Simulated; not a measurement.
The parent structure is HgSe in the zinc blende structure (space group F-43m, No. 216; a = 6.133 Å). Axes: x, y, z lie along the cube axes.

Computed with PBEsol (PAW; 420 eV plane waves; without spin-orbit coupling).

Base values:

```
Quantity    Value
--------  -------
Pressure  0.0 GPa
```

The change: the cell is compressed by 1.00 % along z with no lateral relaxation; the atoms relax in the strained cell.

### Question
What happens to the valley order, energy relative to the base and pressure?

### Answer
The valley order (the lowest conduction-band minima on the path, energy above the VBM, named in the base's zone) is Γ 0.03 eV; L along [1-11] 1.05 eV; the energy grows by 0.6 meV/atom; the pressure (mean of the normal stresses, compression positive) goes from zero to 0.5 GPa.

Spin-orbit coupling, missing from the scalar runs, can matter with Hg. No phonon test of stability was made. The final runs are not spin-polarised. The base has no gap: its highest filled and lowest empty bands touch at Γ. The 0.03 eV at Γ is the strain's splitting of these touching bands, not an ordinary semiconductor gap, and is smaller than the smearing width of 0.05 eV.
